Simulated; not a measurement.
## WC: H interstitial (started 1.82 Å from the nearest host atom)

The reference is a 20-atom supercell of WC (space group P-6m2, No. 187; a = 2.898 Å, c = 2.828 Å) at its relaxed geometry.

Now apply this change: one H atom is added in an open site, starting 1.82 Å from the nearest host atom, atoms relaxed at fixed cell, starting from a slightly rattled geometry.

The values are results of PBEsol (PAW; 420 eV plane waves; scalar-relativistic without spin-orbit coupling), not measurements. k-mesh 6×7×6 (Γ-centred); smearing 0.05 eV (Fermi–Dirac).

```json
[
 {"quantity": "pressure", "base": "0.0 GPa", "changed": "4.2 GPa", "shift": "+4.2 GPa"},
 {"quantity": "largest displacement of a host atom from its site in the perfect cell", "base": "–", "changed": "0.05 Å", "shift": "–"},
 {"quantity": "final site of the added atom", "base": "–", "changed": "3 W at 1.74 Å (trigonal planar)", "shift": "–"}
]
```

The cell is small, so the values are those of an ordered compound at a high defect concentration; dilute-limit values will differ. The final runs are not spin-polarised. The defect cell is not spin-polarised.
